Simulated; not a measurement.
Base system: ZnInGaO4 (space group R3m, No. 160), an ordered model with Ga and Zn in separate layers; in the real crystal they share one site at random.

```
ZnInGaO4
1.0
    1.65738     0.95689     8.58370
   -1.65738     0.95689     8.58370
    0.00000    -1.91377     8.58370
In Ga Zn O
1 1 1 4
Direct
  0.99705   0.99705   0.99705
  0.21287   0.21287   0.21287
  0.78131   0.78131   0.78131
  0.13627   0.13627   0.13627
  0.87883   0.87883   0.87883
  0.28876   0.28876   0.28876
  0.70491   0.70491   0.70491
```

Cartesian axes are those of the cell as printed.

Computed with PBEsol, no spin-orbit coupling.

Perturbation: uniaxial strain ε_yy = +1.69 %, all other strain components held at zero; the atoms relax in the strained cell.

**Question.** Predict the stress tensor and what it implies for the stiffness.

**Answer.** Stress of the strained cell less that of the base (GPa, compression positive):
```
  -2.20    0.00    0.00
   0.00   -4.12   -0.16
   0.00   -0.16   -2.04
```

Then −Δσ_ii/ε with ε = 0.0169 gives secant stiffness values (nonlinear terms included at this strain): C22 ≈ 244 GPa, C12 ≈ 130 GPa and C23 ≈ 121 GPa.

No phonon test of stability was made.
